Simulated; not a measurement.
## Step by step: formation energy of ReC (P-6m2) from the elements

This concerns the formation energy of ReC (P-6m2) from the elements. Reaction: C (graphite) + Re (hcp) → ReC (P-6m2). A negative value means that the right-hand side lies lower. The value is per atom of the solid.

ReC (P-6m2), 2 atoms in the cell; this is a structure built by hand that this text hasn't matched to a measured one; spin state with PBE: run without spin. Conventional cell: a = 2.8615 Å, b = 2.8615 Å, c = 2.8004 Å, α = 90.00°, β = 90.00°, γ = 120.00°.

Method: PAW, neutral cells at 0 K with nuclei at rest, on structures from PBE+D3(BJ). The program runs with its default PAW set. Other levels take these structures. The lattices are those relaxed with PBE+D3(BJ), so at other levels the solids can be strained, which adds to the spread. Spin-orbit coupling is left out.

Total energies of the cells in eV, at zero smearing width. They compare only within one column; the weights balance every element.

```tsv
cell	atoms	weight	PBE+D3(BJ)	RPBE
ReC (P-6m2)	2	+4	-11119.44766	-11132.72959
C (graphite)	4	−1	-1004.33912	-1008.87576
Re (hcp)	2	−2	-21737.45588	-21761.98960
```

PBE+D3(BJ): 4 × (-11119.44766) − (-1004.33912) − 2 × (-21737.45588) = 1.460 eV; dividing by 8 atoms gives 0.18 eV/atom.

RPBE: 4 × (-11132.72959) − (-1008.87576) − 2 × (-21761.98960) = 1.937 eV; dividing by 8 atoms gives 0.24 eV/atom.

What follows from the PBE+D3(BJ) value: A formula unit of ReC has 2 atoms, so it forms with 0.1825 × 2 = 0.365 eV, or 35.2 kJ/mol at 96.485 kJ/mol per eV.
